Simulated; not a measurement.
Spinel ZnAl2O4 was calculated with r²SCAN (plane waves, PAW).

Run with plane-wave cutoff 560 eV, 8×8×8 k mesh, Fermi–Dirac smearing 0.01 eV, scalar-relativistic PAW data made under PBE.

Cell (measured lattice):

```cif
data_Al4O8Zn2
_chemical_formula_sum 'Al4 Zn2 O8'
_space_group_name_H-M_alt 'P 1'
_space_group_IT_number 1
_cell_length_a 5.71929
_cell_length_b 5.71929
_cell_length_c 5.71929
_cell_angle_alpha 60.000
_cell_angle_beta 60.000
_cell_angle_gamma 60.000
loop_
_space_group_symop_operation_xyz
  'x, y, z'
loop_
_atom_site_label
_atom_site_type_symbol
_atom_site_fract_x
_atom_site_fract_y
_atom_site_fract_z
_atom_site_occupancy
Al1 Al 0.62500 0.12500 0.62500 1
Al2 Al 0.12500 0.62500 0.62500 1
Al3 Al 0.62500 0.62500 0.12500 1
Al4 Al 0.62500 0.62500 0.62500 1
Zn1 Zn 0.00000 0.00000 0.00000 1
Zn2 Zn 0.25000 0.25000 0.25000 1
O1 O 0.38946 0.83162 0.38946 1
O2 O 0.41838 0.86054 0.86054 1
O3 O 0.38946 0.38946 0.83162 1
O4 O 0.86054 0.41838 0.86054 1
O5 O 0.38946 0.38946 0.38946 1
O6 O 0.86054 0.86054 0.86054 1
O7 O 0.83162 0.38946 0.38946 1
O8 O 0.86054 0.86054 0.41838 1
```

Problem. Estimate the band gap that the calculation returns.

Solution. 
- band gap = 4.73 eV (direct)

Note: cell and atoms aren't relaxed at this level (largest force component 0.08 eV/Å, pressure -0.6 GPa).

It cost about 60 core-seconds (a rough figure) of CPU time.
